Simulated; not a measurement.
# Rb2InAgCl6 with two functionals

The reference is Rb$_{2}$InAgCl$_{6}$ (space group Fm-3m, No. 225; a = 10.557 Å; a cell from a computed database, its experimental status unchecked).

(Cell as relaxed with PBE.)

Levels (PAW): PBE (420 eV, no spin-orbit coupling); PBEsol (420 eV, no SOC).

Each level relaxes its own structure.

```json
[
 {"quantity": "volume per atom", "PBE": "29.42 Å³", "PBEsol": "[?]"},
 {"quantity": "lattice parameter a", "PBE": "10.557 Å", "PBEsol": "[?]"},
 {"quantity": "band gap", "PBE": "0.98 eV", "PBEsol": "[?]"},
 {"quantity": "gap character", "PBE": "direct at Γ", "PBEsol": "[?]"},
 {"quantity": "electron mass", "PBE": "0.27 mₑ", "PBEsol": "[?]"}
]
```

Given the PBE results, estimate those of PBEsol.


- volume per atom, PBEsol: 27.39 Å³
- lattice parameter a, PBEsol: 10.308 Å
- band gap, PBEsol: 0.77 eV
- gap character, PBEsol: direct at Γ
- electron mass, PBEsol: 0.26 mₑ

PBE's volume per atom lies 2.03 Å³ above PBEsol's (7.4 %); PBE's lattice parameter a lies 0.249 Å above PBEsol's (2.4 %); PBE's band gap lies 0.21 eV above PBEsol's; the two agree on the gap character. Neither level is exact; PBEsol is the comparison here, not a measurement.

Effective masses come from finite differences of ±0.01 Å⁻¹. Stability against distortions was not tested.
